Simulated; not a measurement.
A structure of epsilon TaN (0 0 1) on diamond (1 1 1) (film strained to the substrate, started from cuts of the bulks and a machine-learned relaxation; slabs C56 and Ta10N12, which can lie off the formulas) off equilibrium:

```
CELL_PARAMETERS angstrom
      5.05093     0.00000    -0.04156
      2.52547     4.37424    -0.03134
     -0.21023    -1.88398    26.75463
ATOMIC_POSITIONS crystal
  C  0.94332 0.61012 0.06291
  C  0.43957 0.60472 0.06401
  C  0.93886 0.10792 0.06436
  C  0.44580 0.10995 0.06454
  C  0.27844 0.93395 0.04909
  C  0.77857 0.93632 0.04954
  C  0.27742 0.43383 0.04976
  C  0.77432 0.43340 0.04267
  C  0.59764 0.31052 0.14261
  C  0.09778 0.31067 0.14233
  C  0.59837 0.80956 0.14232
  C  0.09760 0.80990 0.14186
  C  0.93254 0.63354 0.12273
  C  0.43597 0.63371 0.12300
  C  0.93217 0.13803 0.12324
  C  0.43422 0.13461 0.12361
  C  0.25406 0.01103 0.21933
  C  0.75425 0.01093 0.21941
  C  0.25389 0.51140 0.21945
  C  0.75419 0.51123 0.21952
  C  0.59006 0.33615 0.20033
  C  0.08998 0.33615 0.20018
  C  0.59030 0.83562 0.20016
  C  0.09006 0.83577 0.19991
  C  0.91016 0.71254 0.29647
  C  0.41018 0.71257 0.29644
  C  0.91026 0.21241 0.29640
  C  0.41020 0.21243 0.29643
  C  0.24627 0.03711 0.27711
  C  0.74635 0.03705 0.27716
  C  0.24616 0.53732 0.27719
  C  0.74629 0.53726 0.27722
  C  0.56635 0.41437 0.37344
  C  0.06595 0.41437 0.37346
  C  0.56617 0.91428 0.37351
  C  0.06601 0.91462 0.37338
  C  0.90213 0.73905 0.35420
  C  0.40223 0.73906 0.35418
  C  0.90223 0.23899 0.35411
  C  0.40224 0.23892 0.35422
  C  0.22234 0.11680 0.45058
  C  0.72168 0.11679 0.45058
  C  0.22166 0.61751 0.45003
  C  0.72167 0.61770 0.45088
  C  0.55826 0.44170 0.43137
  C  0.05754 0.44169 0.43137
  C  0.55808 0.94136 0.43149
  C  0.05762 0.94215 0.43127
  C  0.88079 0.81869 0.52597
  C  0.37679 0.81798 0.52601
  C  0.87868 0.31826 0.52415
  C  0.37603 0.32347 0.52479
  C  0.21226 0.14847 0.51029
  C  0.71237 0.14837 0.51033
  C  0.21388 0.64406 0.50868
  C  0.71542 0.64278 0.51065
  Ta 0.16557 0.77723 0.59453
  N  0.83927 0.14291 0.63173
  N  0.44744 0.81506 0.64833
  N  0.17906 0.45546 0.63134
  Ta 0.20916 0.86050 0.72960
  Ta 0.52281 0.16161 0.67731
  Ta 0.85144 0.50037 0.67724
  N  0.80514 0.25502 0.73469
  N  0.60461 0.86511 0.73814
  N  0.19569 0.47223 0.73414
  Ta 0.19794 0.90894 0.83548
  Ta 0.53054 0.22833 0.79229
  Ta 0.86671 0.55585 0.79249
  N  0.80293 0.30852 0.85063
  N  0.58541 0.92314 0.84916
  N  0.18507 0.52755 0.84916
  Ta 0.14461 0.01279 0.97629
  Ta 0.51174 0.30021 0.90622
  Ta 0.83169 0.62012 0.90769
  N  0.77020 0.41066 0.98624
  N  0.50316 0.99440 0.94758
  N  0.15758 0.64533 0.94671
```

Computed with PBE (plane waves to 420 eV, PAW). No spin–orbit coupling; the runs are not spin-polarised. Its k-point mesh 6×6×1, Fermi–Dirac width 0.05 eV.

Q: What forces act on the atoms (eV/Å, in the order given), and what is the pressure?

A: 
```tsv
atom	Fx	Fy	Fz
C1	-0.272	-0.098	-0.733
C2	0.314	0.433	-0.049
C3	0.175	0.085	0.834
C4	-0.382	-0.250	-0.767
C5	0.536	-0.489	0.083
C6	-0.059	-0.267	0.176
C7	-0.455	-0.200	0.568
C8	-0.205	0.940	-0.168
C9	0.042	-0.007	-0.148
C10	-0.060	-0.045	-0.306
C11	-0.056	-0.006	-0.438
C12	0.019	0.037	-0.312
C13	0.349	0.133	0.600
C14	-0.231	-0.199	0.294
C15	-0.067	0.057	0.334
C16	0.370	0.213	0.676
C17	0.021	0.019	-0.125
C18	0.004	0.036	-0.112
C19	0.027	-0.004	-0.131
C20	-0.002	0.008	-0.094
C21	-0.012	-0.007	0.083
C22	0.026	0.036	0.145
C23	0.033	-0.007	0.148
C24	-0.035	-0.005	0.130
C25	0.020	0.024	-0.064
C26	0.026	0.020	-0.071
C27	0.021	0.031	-0.069
C28	0.026	0.022	-0.087
C29	-0.026	-0.007	0.078
C30	-0.012	-0.014	0.067
C31	-0.023	0.013	0.068
C32	-0.011	0.000	0.045
C33	0.032	0.028	-0.123
C34	0.019	0.015	-0.135
C35	0.014	0.050	-0.157
C36	0.031	0.065	-0.110
C37	-0.011	-0.010	0.143
C38	-0.021	-0.013	0.128
C39	-0.020	-0.005	0.170
C40	-0.017	0.000	0.132
C41	-0.185	0.393	-0.796
C42	0.237	0.363	-0.832
C43	0.008	-0.013	-0.642
C44	0.023	-0.399	-0.739
C45	-0.022	-0.027	0.331
C46	0.015	-0.010	0.362
C47	0.015	0.005	0.627
C48	-0.022	-0.016	0.476
C49	-0.428	0.488	0.981
C50	0.588	0.014	1.049
C51	-0.190	-0.167	-1.406
C52	0.073	-0.097	0.192
C53	0.039	-0.165	0.989
C54	0.032	-0.315	0.729
C55	-0.082	-0.159	-1.906
C56	0.022	0.265	0.572
Ta57	0.039	-0.144	0.450
N58	-0.248	0.924	0.129
N59	0.754	0.110	0.401
N60	-0.154	-1.278	0.181
Ta61	-0.193	0.147	0.829
Ta62	-0.200	0.217	0.175
Ta63	0.070	-0.026	0.023
N64	0.018	0.127	-0.378
N65	-0.077	-0.012	-0.372
N66	0.006	-0.354	-0.343
Ta67	-0.245	0.373	2.307
Ta68	-0.035	-0.100	0.148
Ta69	-0.034	-0.018	0.015
N70	0.247	-0.208	-1.485
N71	-0.531	-0.220	-0.581
N72	0.573	0.120	-0.659
Ta73	0.228	-0.725	-1.784
Ta74	-1.083	0.076	0.023
Ta75	0.189	0.937	0.125
N76	0.254	-0.284	-1.069
N77	0.245	-0.218	0.430
N78	-0.074	-0.238	0.747
```

Pressure: 5.12 GPa.
